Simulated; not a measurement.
Take NaI in the rock salt structure (space group Fm-3m, No. 225) as the base.

```yaml
crystal:
  lattice:
    - [0.00000, 3.26405, 3.26405]
    - [3.26405, 0.00000, 3.26405]
    - [3.26405, 3.26405, 0.00000]
  atoms:
    - { symbol: Na, position: [0.00000, 0.00000, 0.00000] }
    - { symbol: I, position: [0.50000, 0.50000, 0.50000] }
```

Cartesian axes are those of the cell as printed.

Calculations: PBE (plane waves to 420 eV, PAW, no spin-orbit coupling).

For the base:

- Electron mass = 0.27 mₑ (at Γ)
- Band gap = 3.58 eV

Modification: compressive biaxial strain of 2.08 % in the plane normal to [111], as in epitaxy on a mismatched substrate; the out-of-plane cell vector and the atoms relax.

Predict the new electron mass.

The electron mass changes from 0.27 mₑ (at Γ) to 0.26 mₑ out of plane, 0.27 mₑ in plane (at Γ).

Estimate the effect on the band gap.

The band gap is nearly the same (3.58 eV against 3.57 eV).

Predict the new out-of-plane strain.

The out-of-plane strain comes out as +1.80 %.

Spin-orbit coupling, missing from the scalar runs, can matter with I. Masses are band curvatures over ±0.01 Å⁻¹ around the edge. Stability against distortions was not tested.

The program is a first-principles code.
